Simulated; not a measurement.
Start of a relaxation of hcp Co, ferromagnetic (0 0 1) on zinc-blende BN (1 1 1) (film strained to the substrate, started from cuts of the bulks and a machine-learned relaxation; slabs B7N7 and Co6, which can lie off the formulas; started ferromagnetic), prepared with a machine-learned potential:

```
CELL_PARAMETERS angstrom
      2.56315     0.00000    -0.01439
      1.28157     2.21975     0.01688
      0.79357     1.24016    26.63891
ATOMIC_POSITIONS crystal
  B  0.53887 0.64471 0.07853
  B  0.87409 0.93029 0.15778
  B  0.21189 0.21455 0.23643
  B  0.55182 0.49619 0.31495
  B  0.89320 0.77590 0.39351
  B  0.23525 0.05282 0.47247
  B  0.57867 0.31557 0.54965
  N  0.53899 0.67611 0.02113
  N  0.87305 0.96458 0.10007
  N  0.20884 0.25034 0.17824
  N  0.54683 0.53460 0.25657
  N  0.88706 0.81591 0.33505
  N  0.22872 0.09479 0.41384
  N  0.57062 0.37229 0.49168
  Co 0.25133 0.94026 0.60151
  Co 0.63743 0.12300 0.67734
  Co 0.34568 0.68595 0.75166
  Co 0.70467 0.94175 0.82639
  Co 0.39469 0.55899 0.90009
  Co 0.87370 0.02085 0.97878
```
Starting moments (μB, in the order of the record's atoms B B B B B B B N N N N N N N Co Co Co Co Co Co): 0.0 0.0 0.0 0.0 0.0 0.0 0.0 0.0 0.0 0.0 0.0 0.0 0.0 0.0 1.7 1.7 1.7 1.7 1.7 1.7.

The numbers are results of PBE (plane waves to 420 eV, PAW), not measurements. Spin–orbit coupling is left out. Its k-point mesh 14×14×1, Fermi–Dirac width 0.05 eV.

Held fixed: cell quantities a, b, gamma; free forces relaxed under 0.04 eV/Å.

Question: What does it relax into, and how much energy is released?

Answer: The energy falls by 0.308 eV, and the end has space group P1.

```
CELL_PARAMETERS angstrom
      2.56281     0.00031    -0.04416
      1.28138     2.21992     0.00016
      0.48365     1.21926    26.53650
ATOMIC_POSITIONS crystal
  B  0.47966 0.61034 0.07833
  B  0.83884 0.89097 0.15738
  B  0.19785 0.17158 0.23620
  B  0.55683 0.45213 0.31505
  B  0.91580 0.73265 0.39390
  B  0.27475 0.01303 0.47279
  B  0.63330 0.29441 0.55020
  N  0.46048 0.64887 0.02034
  N  0.81956 0.93033 0.09835
  N  0.17865 0.21104 0.17721
  N  0.53766 0.49162 0.25607
  N  0.89663 0.77216 0.33492
  N  0.25560 0.05266 0.41377
  N  0.61454 0.33306 0.49263
  Co 0.31639 0.92729 0.60030
  Co 0.67561 0.20846 0.67755
  Co 0.36686 0.82594 0.75101
  Co 0.72677 0.10826 0.82731
  Co 0.41873 0.72619 0.90138
  Co 0.78092 0.00845 0.98098
```
Starting moments (μB, in the order of the record's atoms B B B B B B B N N N N N N N Co Co Co Co Co Co): 0.0 0.0 0.0 0.0 0.0 0.0 0.0 0.0 0.0 0.0 0.0 0.0 0.0 0.0 1.7 1.7 1.7 1.7 1.7 1.7.
